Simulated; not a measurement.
Consider the formation energy of HC6 (Cm) from the elements. Reaction: 6 C (graphite) + 1/2 H2 (gas) → HC6 (Cm). Negative: the products are lower in energy. The value is per atom of the solid.

HC6 (Cm), 14 atoms in the cell; this is a structure built by hand that this text hasn't matched to a measured one, k-point mesh 14×14×6 on the run's own vectors.
```xyz
14
Lattice="0.0000 2.4675 0.0000 6.4217 -1.2337 -0.1399 0.1468 0.0000 -7.5467" Properties=species:S:1:pos:R:3 pbc="T T T"
C     -0.2031     2.4675     0.0146
C      5.5047     0.0000    -0.1117
C      0.2785     2.4675    -3.5224
C      5.2051     1.2337    -3.7819
C      4.0785     0.0000    -0.0819
C      3.3661     1.2337    -0.0668
C      4.5176     0.0000    -3.8415
C      3.0690     0.0000    -3.9642
C      1.9400     1.2337    -0.0341
C      1.2260     0.0000    -0.0168
C      2.3812     1.2337    -4.0244
C      0.8868     1.2337    -4.1459
H      0.5501     2.4675    -2.4514
H      0.6156     1.2337    -5.2166
```

C (graphite, P6₃/mmc), 4 atoms in the cell, k-point mesh 18×18×6 on the run's own vectors. Conventional cell: a = 2.4650 Å, b = 2.4650 Å, c = 6.7419 Å, α = 90.00°, β = 90.00°, γ = 120.00°.

An isolated H2 molecule (singlet) in a box of 11 × 11 × 13 Å.

Computed with an electronic-structure code (plane waves, PAW), the program's default PAW set, cutoff 420 eV, 500 eV for r2SCAN. The structures are at rest with PBE+D3(BJ); other levels are single points on them. HSE06 runs on coarser k-point meshes, mended by the PBE difference between the two meshes. Some cells are metallic or hold partly filled levels, where a hybrid on a coarse mesh is less sure. Neutral cells; Fermi-Dirac smearing of at most 0.05 eV in the solids, energies taken to zero width. The lattices are those relaxed with PBE+D3(BJ), so at other levels the solids can be strained, which adds to the spread. A dispersion term (D3(BJ), or D4 for r2SCAN) was computed beside these levels and is taken off wherever the name lacks it. Nuclei at rest; no vibrational terms. No structure search was made; lower ones may exist. HC6 (Cm) is metallic or partly filled with PBE and shows no partly filled levels with HSE06, but the coarser HSE06 mesh can miss a band crossing in its flat graphene-like layers, so this doesn't show that the functional opens a gap.

Problem. Predict the value from r2SCAN+D4.

Solution. 0.03 eV/atom, for 6 C (graphite) + 1/2 H2 (gas) → HC6 (Cm).

Problem. List the value at the remaining levels and say how far they part.

Solution. 
| Functional | value (eV/atom) | less r2SCAN+D4 |
|---|---|---|
| PBE | 0.02 | -0.01 |
| PBE+D3(BJ) | 0.03 | 0.00 |
| HSE06 | 0.02 | -0.01 |

The levels shown span only 0.01 eV/atom, too little to tell them apart.

The program is a first-principles code.
